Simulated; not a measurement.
Structures of equal composition on the (111) surface of germanium: P on one of 1 surface atoms, no caps; P on one of 1 atoms under the surface, no caps. The slabs share one bottom face, and each structure is named by its start. These are constructed structures in small cells; real faces may alloy, dewet or reconstruct in larger ones, and not all known structures of the face are among them. Slabs of eight atomic layers (P included, H not), Fermi-Dirac smearing of 0.025 eV. Bottom of the slabs: built like the top, H on every dangling bond, free. Relaxed from the named starts with such symmetry as they have, on meshes of like density; energies extrapolated to zero smearing; spin only where a row says so; no spin-orbit coupling, no U. Brackets mark spin-polarised runs, whose order is one that fits the cell.

These are PBE (plane waves to 420 eV, PAW) values and carry that method's errors.

**Question.** Order them by energy per 1x1 cell (lowest first) at the level PBE.

**Answer.** P on one of 1 atoms under the surface, no caps (0.000 eV, a narrow gap of 0.16 eV by band count), P on one of 1 surface atoms, no caps (0.072 eV, no gap on the mesh)
